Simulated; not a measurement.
Step 2 of the relaxation of Sb on the Sn site in orthorhombic SnSe, charge +1: positions (Å) and forces (eV/Å). Method: PBE-D3(BJ), PAW (plane waves to 420 eV). 2×2×2 shifted k-points, no spin polarisation. The relaxation began from host sites, with small random moves.

```
72
Lattice="11.5039 0.0000 0.0000 0.0000 12.5129 0.0000 0.0000 0.0000 13.1432" Properties=species:S:1:pos:R:3:forces:R:3 pbc="T T T"
Sb     1.4568     1.0651     0.5169   -0.6473   -0.1687   -0.3419
Sn     4.4246     3.1118     2.6100    0.0017    0.0371    0.0489
Sn     7.1534     1.0346     1.7624    0.1962    0.0208    0.0596
Sn    10.1600     3.1322     3.9771   -0.0222   -0.0682   -0.1441
Se     1.6114     3.0512     2.2565    0.1528    0.3096    0.2346
Se     3.9958     1.0285     0.1123    0.8083    0.0560   -0.0170
Se     7.4126     3.1083     4.2569   -0.0504    0.0185    0.0130
Se     9.9322     1.0330     2.0577   -0.2103    0.0401    0.1293
Sn     1.3458     1.0425     4.8580   -0.0348   -0.0399   -0.0728
Sn     4.3945     3.1117     6.9980    0.0315    0.0438   -0.0209
Sn     7.1143     1.0401     6.1579   -0.0069    0.0167   -0.0424
Sn    10.1488     3.1215     8.3528   -0.0330   -0.0224   -0.0393
Se     1.6335     3.1438     6.7016    0.0268   -0.0294    0.0397
Se     4.1002     1.0409     4.4905    0.0193   -0.0075    0.0253
Se     7.3935     3.1333     8.6409    0.0071    0.0118    0.0245
Se     9.8712     1.0458     6.4566   -0.0049    0.0119    0.0475
Sn     1.3516     1.0625     9.1786    0.0424   -0.0653    0.1868
Sn     4.4024     3.1470    11.3484   -0.0179    0.0299   -0.0118
Sn     7.1310     1.0383    10.5042   -0.0428    0.0339    0.0563
Sn    10.1063     3.1508    12.6912    0.0897   -0.0799    0.1817
Se     1.6502     3.0801    11.1552   -0.0714    0.1350   -0.2951
Se     4.1114     1.0359     8.8806   -0.0336    0.0141   -0.0108
Se     7.3747     3.1297    13.0288   -0.0789    0.0054   -0.0263
Se     9.8753     1.0378    10.8557   -0.0234    0.0372   -0.1655
Sn     1.3428     5.2259     0.3898   -0.0349   -0.0157   -0.0519
Sn     4.3968     7.2959     2.5817   -0.0381   -0.0174    0.0582
Sn     7.1099     5.2249     1.7669    0.0559   -0.0358    0.0199
Sn    10.1437     7.2947     3.9588   -0.0445    0.0436   -0.1387
Se     1.6356     7.2736     2.2940    0.0450    0.0260    0.0484
Se     4.0934     5.2030     0.0952    0.0594    0.0143    0.0456
Se     7.3875     7.2950     4.2630    0.0308    0.0187    0.0052
Se     9.8736     5.2012     2.0661   -0.0517    0.0444    0.0829
Sn     1.3412     5.2115     4.8314    0.0581    0.0540   -0.0160
Sn     4.3921     7.2938     7.0089    0.0077   -0.0547   -0.0655
Sn     7.1266     5.2022     6.1334   -0.0735   -0.0156   -0.0119
Sn    10.1334     7.2917     8.3271    0.0755    0.0509    0.0031
Se     1.6207     7.2902     6.6964    0.0210    0.0090   -0.0095
Se     4.0993     5.1956     4.4656   -0.0359    0.0089    0.0167
Se     7.3935     7.2996     8.6268   -0.0611   -0.0029    0.0180
Se     9.8722     5.2054     6.4582    0.0206   -0.0097   -0.0030
Sn     1.3375     5.1961     9.2157    0.0492   -0.0687    0.0755
Sn     4.4088     7.2988    11.3722    0.0116   -0.0294    0.0155
Sn     7.1306     5.2277    10.5228   -0.0747   -0.0344   -0.0233
Sn    10.1300     7.2785    12.7090    0.0538    0.0901    0.1221
Se     1.6441     7.2907    11.0802    0.0009    0.0224   -0.0178
Se     4.0938     5.2038     8.8897   -0.0013   -0.0138    0.0117
Se     7.3922     7.3008    13.0323   -0.0361   -0.0183   -0.0446
Se     9.8724     5.2165    10.8343   -0.0155    0.0236   -0.1147
Sn     1.3648     9.3120     0.3881   -0.0985    0.1275   -0.0706
Sn     4.4261    11.4798     2.6066   -0.0739   -0.0282    0.0480
Sn     7.1038     9.3718     1.7671    0.1093    0.0291    0.0302
Sn    10.1459    11.4579     3.9892    0.0612    0.0419   -0.1631
Se     1.6109    11.5269     2.2188    0.1547   -0.1916    0.2641
Se     4.1114     9.3858     0.1064    0.0506   -0.0153   -0.0011
Se     7.4098    11.4895     4.2543   -0.0890   -0.0322    0.0397
Se     9.8708     9.4053     2.0645   -0.0511   -0.1104    0.1113
Sn     1.3456     9.3686     4.8270    0.0470   -0.0009   -0.0180
Sn     4.3992    11.4788     6.9969    0.0041   -0.0088   -0.0625
Sn     7.1181     9.3938     6.1383   -0.0407   -0.0038   -0.0419
Sn    10.1399    11.4812     8.3400    0.0435   -0.0226    0.0052
Se     1.6383    11.4505     6.6919    0.0149    0.0093    0.0546
Se     4.1033     9.3931     4.4679   -0.0457   -0.0161   -0.0034
Se     7.3906    11.4659     8.6412   -0.0127   -0.0213   -0.0075
Se     9.8656     9.3900     6.4548    0.0238   -0.0135    0.0131
Sn     1.3652     9.4162     9.2410   -0.0711    0.1021    0.0689
Sn     4.4244    11.4408    11.3443   -0.1194   -0.0150    0.0165
Sn     7.1099     9.3746    10.5148    0.0361   -0.0011   -0.0024
Sn    10.1102    11.4388    12.6811    0.1998    0.0323    0.2247
Se     1.6627    11.5571    11.1678   -0.0384   -0.2551   -0.3450
Se     4.1060     9.3786     8.8638    0.0144    0.0550    0.1247
Se     7.3944    11.4636    13.0326   -0.1888   -0.0040   -0.0406
Se     9.8657     9.3771    10.8403   -0.0503   -0.0869   -0.1297
```

The cell's energy here lies 0.14 eV above the relaxed end, reached after 5 steps.
